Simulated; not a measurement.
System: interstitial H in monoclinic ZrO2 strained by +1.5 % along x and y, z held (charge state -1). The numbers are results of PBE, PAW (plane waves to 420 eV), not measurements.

96-site cell at the strained lattice (strain from the relaxed PBE one, atoms relaxed), the Γ point alone, smearing 0.01 eV, spin-restricted, no finite-size correction. No zero-point or tunnelling terms. The charge state is imposed; whether it is stable for some Fermi level was not computed. Sites that were not tried may lie lower. At one site or more, about 1.0 electron(s) of the cell lie at energies of the host's conduction band, so they may not be on the defect.

Barriers: single points on a 2×2×2 k-point mesh shifted by half a step at the bands' geometries (they differ from the bands' own by up to 0.13 eV, and are uncertain by about as much).

The step: one H atom jumps by itself. Atoms about the jump, Cartesian Å from the middle of the jump, before and after:

```csv
atom,x0,y0,z0,x1,y1,z1
H1,0.75,-0.29,0.61,-0.75,0.29,-0.61
O2,0.01,1.29,-0.87,-0.15,1.04,-0.78
Zr3,1.18,-0.36,-1.39,1.33,-0.47,-1.59
O4,-0.70,0.47,2.06,-0.49,0.30,1.85
Zr5,0.70,1.67,1.08,0.76,1.85,1.19
O6,-0.55,-1.49,-1.77,-0.55,-1.45,-1.76
O7,2.57,0.80,0.12,2.26,0.67,0.14
O8,-2.94,0.69,0.19,-2.91,0.69,0.16
O9,-1.00,-2.33,0.86,-1.02,-2.36,0.86
Zr10,-1.78,2.34,-1.09,-1.91,2.40,-1.10
Zr11,-2.26,-0.84,1.60,-2.26,-0.85,1.60
O12,1.98,-1.97,-0.14,1.89,-1.92,-0.11
O13,-1.01,2.98,0.81,-1.03,2.96,0.82
O14,0.40,0.31,-3.37,0.46,0.28,-3.44
O15,-2.49,0.78,-2.47,-2.47,0.82,-2.48
```

**Question.** Give the saddle-point geometry and the barrier.

**Answer.** 
| atom | x | y | z |
|---|---|---|---|
| H1 | -0.13 | 0.19 | -0.21 |
| O2 | -0.10 | 1.21 | -0.78 |
| Zr3 | 1.26 | -0.46 | -1.52 |
| O4 | -0.57 | 0.37 | 1.93 |
| Zr5 | 0.76 | 1.83 | 1.16 |
| O6 | -0.57 | -1.52 | -1.81 |
| O7 | 2.41 | 0.72 | 0.12 |
| O8 | -2.91 | 0.70 | 0.17 |
| O9 | -1.02 | -2.35 | 0.85 |
| Zr10 | -1.87 | 2.33 | -1.07 |
| Zr11 | -2.24 | -0.84 | 1.59 |
| O12 | 1.98 | -1.96 | -0.11 |
| O13 | -1.03 | 2.99 | 0.84 |
| O14 | 0.42 | 0.31 | -3.40 |
| O15 | -2.49 | 0.77 | -2.49 |
It lies 2.35 eV above the start and 0.63 eV above the end. The saddle point's order was not checked.
